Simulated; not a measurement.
```xyz
24
Lattice="5.6035 0.0003 -0.0015 0.0025 9.2603 0.0374 0.0000 0.0203 4.9631" Properties=species:S:1:pos:R:3 pbc="T T T"
Ti     3.2188     3.4330     1.4417
Ti     3.2198     8.1535     1.5291
Ti     5.1955     3.4583     3.9422
Ti     5.1970     8.1514     3.9896
Ti     2.3597     1.1741     3.9483
Ti     2.4917     5.8042     3.9674
Ti     0.3966     1.1634     1.4665
Hf     0.4056     5.7936     1.4853
O      4.8157     4.4361     0.5723
O      4.8621     9.1808     0.6766
O      3.5696     4.5581     3.0689
O      3.4924     9.1979     3.1584
O      0.7098     0.1357     3.1063
O      0.7773     4.6864     3.1996
O      2.0632     0.1028     0.6342
O      2.1037     4.7281     0.6227
O      2.0637     2.2244     2.2990
O      2.1043     6.8594     2.3480
O      0.7102     2.1913    -0.1727
O      0.7784     6.9008    -0.2288
O      3.4904     2.3895    -0.1882
O      3.5707     7.0291    -0.0987
O      4.8601     2.4072     2.2922
O      4.8166     7.1519     2.3967
```

Methods: PBE (plane waves to 420 eV, PAW); HSE06 (plane waves to 420 eV, PAW). Geometries and values that name no level are of the first. Scalar-relativistic, without spin–orbit coupling; the runs are not spin-polarised; PBE gaps are too small against experiment. Its k-point mesh 4×2×4, Fermi–Dirac width 0.01 eV. HSE06 ran on meshes of its own (3×2×3); its edges and gaps are taken over the mesh and over extra points off it, mostly where PBE has its edges.

### Question
Give the composition and order of this alloy cell, and its volume, bond lengths and gap.

### Answer
A 24-atom cell of (Hf,Ti)O2 started in the polar orthorhombic (Pca2_1) structure, site fractions Hf 0.125, Ti 0.875, short-range order -0.14 among the nearest mixed sites of the first mixed sublattice (0 is random, a negative value favours unlike neighbours), space group P2 at the end.
The volume per atom is 10.73 Å³. The O–Ti bonds (within 1.22 times the sum of covalent radii) is 1.994 Å on average, from 1.862 to 2.186 (42), the Hf–O bonds (within 1.22 times the sum of covalent radii) comes out as 2.094 Å on average, from 2.025 to 2.183 (6) and the check of the structure type is not passed: over a tenth of the atoms count other neighbours than the ideal type within 1.2 times their shortest bond (scaled by covalent radii), so no mixing enthalpy is given. The PBE gap over the mesh and listed points off it is 2.70 eV and the HSE06 gap (3×2×3 mesh) is 4.26 eV.
